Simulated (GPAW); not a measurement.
# Several settings converged on Sb (R-3m, 2 atoms in the cell)

```
CELL_PARAMETERS angstrom
      3.97713    -2.16578     0.00000
      3.97713     2.16578     0.00000
      2.79774     0.00000     3.56101
ATOMIC_POSITIONS crystal
  Sb 0.23791 0.23791 0.23791
  Sb 0.76650 0.76650 0.76650
```

Base method: PBEsol, GPAW PAW datasets PBEsol (made by gpaw-setup) (plane waves; GPAW).

Base settings: mode = pw; ecut = 600 eV; xc = PBEsol; kpts = 4 4 4; mesh shift (steps) = 0 0 0; occupations.name = fermi-dirac; occupations.width = 0.1 eV; nbands = -10; convergence.forces = 0.001 eV/Å; symmetry.symmorphic = false.

The count of work is k-points × plane waves × bands × iterations; it is no time. 

**Shifted k-point meshes**

In this ladder: kpts_shift = 0.5 0.5 0.5.

Only quantities that move along the ladder and can be compared are tabulated.

```csv
kpts,free energy less the last step's (meV/atom),pressure (GPa),largest difference of a force vector from the last step's (eV/Å),count of work / last
2 2 2,-204.16,-0.46,0.364,0.0095
4 4 4,-9.78,-1.52,0.273,0.045
6 6 6,-11.37,-1.77,0.088,0.11
8 8 8,-4.11,-1.70,0.041,0.41
12 12 12,0.00,-1.75,0.000,1.0
```

Coarsest kpts that holds the free energy within 5 meV/atom: not settled: the last two steps still differ by 4.1 meV/atom, over half the tolerance, so the ladder does not show it.

Coarsest kpts that holds the pressure within 0.1 GPa of the last step, with all finer ones: 6 6 6, at 0.11 of the last step's count of work; the step before is off by 0.23 GPa.

Coarsest kpts that holds the forces within 0.02 eV/Å: not settled: the last two steps still differ by 0.041 eV/Å, over half the tolerance, so the ladder does not show it.

**The k-point mesh at a smearing width of 0.3 eV**

In this ladder: occupations.width = 0.3 eV.

Only quantities that move along the ladder and can be compared are tabulated.

```tsv
kpts	free energy less the last step's (meV/atom)	pressure (GPa)	largest difference of a force vector from the last step's (eV/Å)	count of work / last
3 3 3	-32.20	-1.10	0.312	0.030
5 5 5	-13.59	-1.69	0.116	0.11
10 10 10	-0.48	-1.58	0.005	0.58
12 12 12	0.00	-1.57	0.000	1.0
```

Coarsest kpts that holds the pressure within 0.1 GPa of the last step, with all finer ones: 10 10 10; the step before is off by 0.12 GPa.

Coarsest kpts that holds the forces within 0.02 eV/Å of the last step, with all finer ones: 10 10 10; the step before is off by 0.12 eV/Å.

Coarsest kpts that holds the free energy within 1 meV/atom of the last step, with all finer ones: 10 10 10; the step before is off by 14 meV/atom.

**The setting conv density**

In this ladder: convergence.forces = default. Moved along: convergence.energy, convergence.eigenstates.

The mesh stays at the base's, so the ladder's end is converged at best in this setting alone.

Only quantities that move along the ladder and can be compared are tabulated.

| convergence.density | pressure (GPa) | largest difference of a force vector from the last step's (eV/Å) |
|---|---|---|
| 0.01 e/electron | -2.33 | 0.199 |
| 0.001 e/electron | -2.09 | 0.059 |
| 0.0001 e/electron | -1.72 | 0.005 |
| 1e-06 e/electron | -1.72 | 0.000 |
| 1e-07 e/electron | -1.72 | 0.000 |

Coarsest convergence.density that holds the forces within 0.005 eV/Å of the last step, with all finer ones: 0.0001 e/electron; the step before is off by 0.059 eV/Å.

Coarsest convergence.density that holds the pressure within 0.1 GPa of the last step, with all finer ones: 0.0001 e/electron; the step before is off by 0.37 GPa.

On the base run: the starting cell has typed, rounded lattice constants, without a prior relaxation at this level. Its lattice was rescaled by up to half a per cent. One atom was moved a little off its site on purpose. Without a gap this mesh is coarse (it stands for a supercell whose shortest vector is 17 Å).
